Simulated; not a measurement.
We look at the energy of configuration A over configuration B. The value is E(A) − E(B).

Cell A: a slab of composition Si36H14O3 built on Si (diamond, Fd-3m) (100), with 25 atoms on that crystal's sites, 53 atoms, rectangular cell of 11.50 × 7.67 Å (88.2 Å²), symmetry P1 within 0.02 Å, 10.0 Å thick under 17 Å of vacuum, in-plane vectors held at the crystal's; planes from bottom to top: H6 | Si6 × 5 | Si6O2 | H8O, its two faces unlike (dipole correction applied); foreign atoms: ten times H bound to 1 Si at 1.50 Å; H bound to 1 Si at 1.51 Å; H bound to 1 Si at 1.49 Å; O bound to 2 Si at 1.66–1.72 Å; O bound to 2 Si at 1.65–1.66 Å; H2O with no bond to the solid, hydrogen-bonded to a bridging O, its shortest O···Si distance 3.49 Å; spin state with PBE: run without spin, k-point mesh 2×3×1.
```yaml
crystal:
  lattice:
    - [11.50062, 0.00000, 0.00000]
    - [0.00000, 7.66708, 0.00000]
    - [0.00000, 0.00000, 27.29255]
  atoms:
    - { symbol: Si, position: [0.01231, 0.09299, 0.34196] }
    - { symbol: Si, position: [0.17562, 0.01171, 0.38958] }
    - { symbol: Si, position: [0.17781, 0.25241, 0.44199] }
    - { symbol: Si, position: [0.00262, 0.24155, 0.48266] }
    - { symbol: Si, position: [0.00182, 0.00462, 0.53591] }
    - { symbol: Si, position: [0.16216, 0.09143, 0.58295] }
    - { symbol: Si, position: [0.01008, 0.40910, 0.34266] }
    - { symbol: Si, position: [0.17424, 0.49099, 0.38913] }
    - { symbol: Si, position: [0.17522, 0.75014, 0.43763] }
    - { symbol: Si, position: [0.00147, 0.75076, 0.48564] }
    - { symbol: Si, position: [0.98948, 0.48771, 0.53083] }
    - { symbol: Si, position: [0.14059, 0.40491, 0.58002] }
    - { symbol: Si, position: [0.33982, 0.09247, 0.34381] }
    - { symbol: Si, position: [0.50373, 0.01096, 0.38984] }
    - { symbol: Si, position: [0.50431, 0.25419, 0.44105] }
    - { symbol: Si, position: [0.34322, 0.25297, 0.49150] }
    - { symbol: Si, position: [0.33521, 0.00831, 0.54206] }
    - { symbol: Si, position: [0.50887, 0.06840, 0.58432] }
    - { symbol: Si, position: [0.33918, 0.40921, 0.34367] }
    - { symbol: Si, position: [0.50432, 0.49345, 0.38864] }
    - { symbol: Si, position: [0.50355, 0.75021, 0.43853] }
    - { symbol: Si, position: [0.33746, 0.74801, 0.49382] }
    - { symbol: Si, position: [0.31263, 0.48995, 0.54414] }
    - { symbol: Si, position: [0.50682, 0.37374, 0.60494] }
    - { symbol: Si, position: [0.66592, 0.09247, 0.34159] }
    - { symbol: Si, position: [0.83893, 0.00759, 0.38076] }
    - { symbol: Si, position: [0.83904, 0.24284, 0.43454] }
    - { symbol: Si, position: [0.67597, 0.24843, 0.48378] }
    - { symbol: Si, position: [0.67397, 0.00880, 0.53603] }
    - { symbol: Si, position: [0.83830, 0.09024, 0.58164] }
    - { symbol: Si, position: [0.66831, 0.40954, 0.34226] }
    - { symbol: Si, position: [0.83902, 0.48905, 0.38438] }
    - { symbol: Si, position: [0.84060, 0.75362, 0.43035] }
    - { symbol: Si, position: [0.68021, 0.75550, 0.48499] }
    - { symbol: Si, position: [0.68782, 0.49712, 0.53210] }
    - { symbol: Si, position: [0.83851, 0.40491, 0.58168] }
    - { symbol: H, position: [0.02437, 0.02763, 0.29030] }
    - { symbol: H, position: [0.15477, 0.03090, 0.63494] }
    - { symbol: H, position: [0.01699, 0.47687, 0.29108] }
    - { symbol: H, position: [0.13596, 0.47871, 0.63085] }
    - { symbol: H, position: [0.34047, 0.02324, 0.29230] }
    - { symbol: H, position: [0.51945, 0.97511, 0.63282] }
    - { symbol: H, position: [0.33868, 0.47756, 0.29207] }
    - { symbol: H, position: [0.55080, 0.40210, 0.65585] }
    - { symbol: H, position: [0.65374, 0.02813, 0.28984] }
    - { symbol: H, position: [0.83858, 0.02182, 0.63320] }
    - { symbol: H, position: [0.66247, 0.47707, 0.29063] }
    - { symbol: H, position: [0.84580, 0.48327, 0.63200] }
    - { symbol: O, position: [0.37455, 0.45747, 0.60075] }
    - { symbol: O, position: [0.56886, 0.51079, 0.56646] }
    - { symbol: O, position: [0.30557, 0.76877, 0.64996] }
    - { symbol: H, position: [0.33188, 0.65314, 0.63965] }
    - { symbol: H, position: [0.37711, 0.83329, 0.65524] }
```

Cell B: a slab of composition Si36H14O3 built on Si (diamond, Fd-3m) (100), with 24 atoms on that crystal's sites, 53 atoms, rectangular cell of 11.50 × 7.67 Å (88.2 Å²), symmetry P1 within 0.02 Å, 10.7 Å thick under 16 Å of vacuum, in-plane vectors held at the crystal's; planes from bottom to top: H6 | Si6 × 6 | H8O2 | O; foreign atoms: ten times H bound to 1 Si at 1.50 Å; two times H bound to 1 Si at 1.51 Å; O2 with no bond to the solid, its shortest O···Si distance 3.54 Å, with surface H nearer; H2O with no bond to the solid, its shortest O···Si distance 3.36 Å, with surface H nearer; spin state with PBE: parallel moments, net moment 2.0 μB a cell, k-point mesh 2×3×1.
```xyz
53
Lattice="11.5006 0.0000 0.0000 0.0000 7.6671 0.0000 0.0000 0.0000 26.5480" Properties=species:S:1:pos:R:3 pbc="T T T"
Si    -0.0246     0.6809     9.2789
Si     1.8935     0.0490    10.4915
Si     1.8940     1.8955    11.9080
Si    -0.0276     1.8944    13.1738
Si    -0.0279     0.0502    14.5910
Si     1.8828     0.6817    15.8096
Si    -0.0260     3.1113     9.2821
Si     1.8935     3.7435    10.4930
Si     1.8938     5.7306    11.8231
Si    -0.0261     5.7334    13.2594
Si    -0.0215     3.7458    14.5839
Si     1.8829     3.1063    15.8098
Si     3.8115     0.6811     9.2809
Si     5.7234     0.0479    10.5013
Si     5.7269     1.8917    11.9218
Si     3.8055     1.8936    13.1923
Si     3.8072     0.0458    14.6120
Si     5.7274     0.6747    15.8214
Si     3.8129     3.1112     9.2842
Si     5.7255     3.7402    10.5068
Si     5.7271     5.7295    11.8342
Si     3.8066     5.7324    13.2723
Si     3.8019     3.7480    14.6050
Si     5.7263     3.0927    15.7889
Si     7.6374     0.6803     9.2821
Si     9.5576     0.0463    10.4889
Si     9.5525     1.8919    11.9061
Si     7.6451     1.8771    13.1956
Si     7.6471     0.0359    14.6267
Si     9.5667     0.6721    15.8254
Si     7.6374     3.1103     9.2838
Si     9.5556     3.7419    10.4942
Si     9.5545     5.7294    11.8229
Si     7.6449     5.7313    13.2767
Si     7.6459     3.7404    14.5933
Si     9.5675     3.0963    15.7900
H     -0.0202     0.1722     7.8649
H      1.8613     0.1858    17.2269
H     -0.0253     3.6232     7.8693
H      1.8613     3.6089    17.2247
H      3.8156     0.1702     7.8677
H      5.7154     0.2203    17.2487
H      3.8208     3.6253     7.8723
H      5.7303     3.5817    17.2161
H      7.6287     0.1700     7.8687
H      9.6026     0.1942    17.2455
H      7.6286     3.6234     7.8714
H      9.5841     3.6147    17.2093
O      4.0046     5.7271    17.5377
O      3.2932     5.7386    18.5305
O      7.6355     5.7953    17.3912
H      6.8345     5.2534    17.4991
H      8.3567     5.1468    17.4697
```

Computed with an electronic-structure code (plane waves, PAW), the program's default PAW set, cutoff 420 eV, 500 eV for r2SCAN. The structures are at rest with PBE+D3(BJ), within the held lattices; other levels are single points on them. HSE06 runs on coarser k-point meshes, mended by the PBE difference between the two meshes. Neutral cells; Fermi-Dirac smearing of at most 0.05 eV in the solids, energies taken to zero width. The lattices are those relaxed with PBE+D3(BJ) or held as stated, so at other levels the solids can be strained, which adds to the spread. Larger cells are relaxed from a start prepared with the learned potential CHGNet, on a coarser mesh till forces fall under 0.03 eV/Å, which some starts already meet. A dispersion term (D3(BJ), or D4 for r2SCAN) was computed beside these levels and is taken off wherever the name lacks it. Static lattices, no vibrational contributions. Cells are local rest points, mostly with their start's symmetry. Spin states are those reached from the starting moments, not proven ground states. No correction for cell size.

Q: Predict the value from r2SCAN.

A: -6.94 eV for A less B, so A lies lower.

Q: How does the value move with the functional?

A: 
```
Level       value (eV)  less r2SCAN
----------  ----------  -----------
PBE              -6.44         0.50
PBE+D3(BJ)       -6.48         0.46
r2SCAN+D4        -6.98        -0.04
HSE06            -6.76         0.18
```

The levels shown span 0.54 eV, from r2SCAN+D4 (-6.98) to PBE (-6.44).

The program is a quantum-chemistry and plane-wave code.
